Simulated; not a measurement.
**HfN, response to strain**

Start from HfN in the rock salt structure (space group Fm-3m, No. 225; a = 4.4683 Å; relaxed with 0.1 eV smearing). Axes: x, y, z lie along the cube axes.

Strains are applied to the cell and any free atomic positions relax.

Level of theory: LDA, PAW, cutoff 420 eV, spin-orbit coupling left out.

Candidates:
(a) tensor shear ε_xy = +0.29 %
(b) tensor shear ε_xy = +1.43 %
(c) tensor shear ε_xy = +1.14 %
(d) tensor shear ε_xy = +2.00 %

Notes on the quantities. energy relative to the base: free energy F.

Task: Order them by energy relative to the base, highest first.

Result: (d) tensor shear ε_xy = +2.00 % (+7.2 meV/atom), (b) tensor shear ε_xy = +1.43 % (+3.7 meV/atom), (c) tensor shear ε_xy = +1.14 % (+2.3 meV/atom), (a) tensor shear ε_xy = +0.29 % (+0.1 meV/atom)

No phonon test of stability was made. The final runs are not spin-polarised. An odd electron count without spin: HfN.
